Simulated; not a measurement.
```yaml
crystal:
  lattice:
    - [3.28548, 0.00000, 0.00000]
    - [-1.64274, 2.84531, 0.00000]
    - [0.00000, 0.00000, 31.94000]
  atoms:
    - { symbol: Se, position: [0.66667, 0.33333, 0.28630] }
    - { symbol: W, position: [0.33333, 0.66667, 0.33909] }
    - { symbol: Se, position: [0.66667, 0.33333, 0.39222] }
    - { symbol: Mg, position: [0.66667, 0.33333, 0.47887] }
    - { symbol: Mg, position: [0.00000, 0.00000, 0.55541] }
    - { symbol: Mg, position: [0.66667, 0.33333, 0.63227] }
    - { symbol: Mg, position: [0.00000, 0.00000, 0.71096] }
```

Methods: PBE+D3(BJ) (plane waves to 420 eV, PAW); PBE (plane waves to 420 eV, PAW); r2SCAN (plane waves to 500 eV, PAW). Geometries and values that name no level are of the first. Spin–orbit coupling is left out; with elements this heavy it can move edges by tenths of an eV. Its k-point mesh 15×15×1, Fermi–Dirac width 0.05 eV. A dipole correction is on.

### Question
Name the layers and their stacking, and give its binding and band alignment.

### Answer
Mg-slab (1×1) on WSe2 (1×1), started at parallel, shifted by (1/3,2/3) (WSe2 trigonal-prismatic (1H); facing Mg atop Se, held by symmetry; layers strained to one cell); the local minimum reached from a spacing of 2.9 Å, and another start can end elsewhere.
| Property | Value |
|---|---|
| step of the vacuum level across the stack (top less bottom) | -0.27 eV |
| in-plane strain of Mg-slab against the same thin slab relaxed alone | +6.4 % |
| interaction energy of the frozen layers | -43.3 meV/Å² |
| interaction energy without the D3 term at this geometry | -9.6 meV/Å² |
| interaction energy at r2SCAN, without a dispersion term, at this geometry | -14.4 meV/Å² |
| spacing and interaction energy when relaxed at plain PBE (a flat surface, so the spacing is loose) | 3.0 Å and -9.6 meV/Å² |
| work functions of the lower and upper faces | 3.81 and 3.54 eV |
| electron and hole barriers of WSe2, by shifting the isolated sheet's edges rigidly with the potential inside it | 0.32 and 1.31 eV |
| work function of the free Mg-slab face | 3.80 eV |
| electron barrier by the Schottky–Mott rule, from the layers frozen as in the stack | 0.39 eV |
